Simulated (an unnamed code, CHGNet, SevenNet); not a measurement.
# TaS₂ (P6₃/mmc, No. 194; start mp-1072086): properties by level of theory

| level (code) | lattice parameter a (Å) | c axis length (Å) |
|---|---|---|
| CHGNet 0.3.0 (CHGNet) | 3.338 | 18.127 |
| SevenNet-0 (SevenNet) | 3.348 | 17.605 |
| PBE (unnamed code) | 3.341 | 14.886 |
| PBEsol (unnamed code) | 3.296 | 13.682 |
| PBE-D3(BJ) (unnamed code) | 3.302 | 12.939 |
| PBE-D4 (unnamed code) | 3.312 | 13.133 |

Caveats: the relaxation could not lower the start's symmetry, so the cell can be a saddle point above a distorted one (CHGNet 0.3.0, SevenNet-0, PBE, PBEsol, PBE-D3(BJ), PBE-D4). The unnamed code's density-functional and Hartree–Fock values are scalar-relativistic unless marked +SOC, with PAW data made under PBE.

Static lattice: no zero-point or thermal effects.

The start is a Materials Project structure with a hypothetical stacking: sulfur atoms of neighbouring layers sit directly above each other across the gap. It isn't the known 2H-TaS₂, which has the same space group but staggered sulfur and a shorter c axis. PBE and PBEsol lack long-range dispersion, so they fix the layer spacing, and with it c, only loosely. CHGNet and SevenNet-0 see neighbours only within a short cutoff. From a start at c = 17.585 Å, their layers stay so far apart that they hardly interact, so these two c values reflect the start and the potentials' range, not a bound layer spacing.

The unnamed code is an electronic-structure program.
